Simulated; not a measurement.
Start of a relaxation of (GaSb)7/(HgS)7 zinc blende (110) superlattice on InP (HgS held in this type, which need not be the stable form):

```
CELL_PARAMETERS angstrom
      4.21475     0.00000     0.00000
      0.00000     5.95575     0.00000
      0.00000     0.00000    30.80763
ATOMIC_POSITIONS crystal
  Ga 0.00000 0.00000 0.00000
  Sb 0.50000 0.25000 0.00000
  Ga 0.50000 0.50000 0.07348
  Sb 0.00000 0.75000 0.07348
  Ga 0.00000 0.00000 0.14695
  Sb 0.50000 0.25000 0.14695
  Ga 0.50000 0.50000 0.22043
  Sb 0.00000 0.75000 0.22043
  Ga 0.00000 0.00000 0.29391
  Sb 0.50000 0.25000 0.29391
  Ga 0.50000 0.50000 0.36739
  Sb 0.00000 0.75000 0.36739
  Ga 0.00000 0.00000 0.44086
  Sb 0.50000 0.25000 0.44086
  Hg 0.50000 0.50000 0.51229
  S  0.00000 0.75000 0.51229
  Hg 0.00000 0.00000 0.58167
  S  0.50000 0.25000 0.58167
  Hg 0.50000 0.50000 0.65105
  S  0.00000 0.75000 0.65105
  Hg 0.00000 0.00000 0.72043
  S  0.50000 0.25000 0.72043
  Hg 0.50000 0.50000 0.78981
  S  0.00000 0.75000 0.78981
  Hg 0.00000 0.00000 0.85919
  S  0.50000 0.25000 0.85919
  Hg 0.50000 0.50000 0.92857
  S  0.00000 0.75000 0.92857
```

These are PBE (plane waves to 420 eV, PAW) values and carry that method's errors. No spin–orbit coupling. Its k-point mesh 7×5×1, Fermi–Dirac width 0.01 eV.

Held fixed: cell quantities a, b, angles; free forces relaxed under 0.02 eV/Å.

Question: What does it relax into, and how much energy is released?

Answer: The energy falls by 0.746 eV, and the end has space group Pmm2, which the start had and the run cannot lower.

```
CELL_PARAMETERS angstrom
      4.21475     0.00000     0.00000
      0.00000     5.95575     0.00000
      0.00000     0.00000    30.66224
ATOMIC_POSITIONS crystal
  Ga 0.00000 0.96251 0.99639
  Sb 0.50000 0.22062 0.00200
  Ga 0.50000 0.45655 0.07492
  Sb 0.00000 0.71925 0.07121
  Ga 0.00000 0.95521 0.14571
  Sb 0.50000 0.21754 0.14763
  Ga 0.50000 0.45753 0.22043
  Sb 0.00000 0.71993 0.22043
  Ga 0.00000 0.95521 0.29516
  Sb 0.50000 0.21754 0.29323
  Ga 0.50000 0.45655 0.36594
  Sb 0.00000 0.71925 0.36965
  Ga 0.00000 0.96251 0.44447
  Sb 0.50000 0.22062 0.43886
  Hg 0.50000 0.51193 0.50748
  S  0.00000 0.78099 0.51183
  Hg 0.00000 0.04723 0.58209
  S  0.50000 0.29396 0.58186
  Hg 0.50000 0.53974 0.65144
  S  0.00000 0.79176 0.65048
  Hg 0.00000 0.03737 0.72043
  S  0.50000 0.29055 0.72043
  Hg 0.50000 0.53974 0.78942
  S  0.00000 0.79176 0.79038
  Hg 0.00000 0.04723 0.85877
  S  0.50000 0.29396 0.85901
  Hg 0.50000 0.51193 0.93338
  S  0.00000 0.78099 0.92904
```
